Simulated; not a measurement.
## How far PBE and r2SCAN part for CsPbI3, biaxial strain −0.72 %, plane normal [110], relaxed out of plane

The parent structure is CsPbI3 in the cubic perovskite structure (space group Pm-3m, No. 221; a = 6.3905 Å). Axes: x, y, z lie along the cube axes.

(Cell as relaxed with PBE.)

Levels (PAW): PBE (420 eV, scalar-relativistic without spin-orbit coupling); r2SCAN (500 eV, no SOC).

Each level relaxes its own structure.

```
base                      PBE    r2SCAN
-------------------  --------  --------
volume per atom      52.20 Å³  50.79 Å³
lattice parameter a   6.390 Å   6.333 Å
band gap              1.48 eV   1.70 eV
```

It is then changed as follows: biaxial strain −0.72 %, plane normal [110], relaxed out of plane (Cartesian); in-plane vectors clamped, the third vector and the atoms free.

| quantity | PBE | r2SCAN |
|---|---|---|
| band gap | 1.43 eV | 1.65 eV |
| shortest interatomic distance | 3.172 Å | 3.144 Å |
| out-of-plane strain | +0.66 % | +0.63 % |

PBE's band gap lies 0.214 eV below r2SCAN's; PBE's shortest interatomic distance lies 0.0287 Å above r2SCAN's (0.9 %). Neither level is exact; r2SCAN is the comparison here, not a measurement.

With I and Pb present, leaving out spin-orbit coupling can change the band edges. No phonon test of stability was made. Many cubic perovskites are stable only at high temperature; tilts and polar distortions were not tested. This is not the structure that CsPbI3 has at room temperature and ambient pressure.
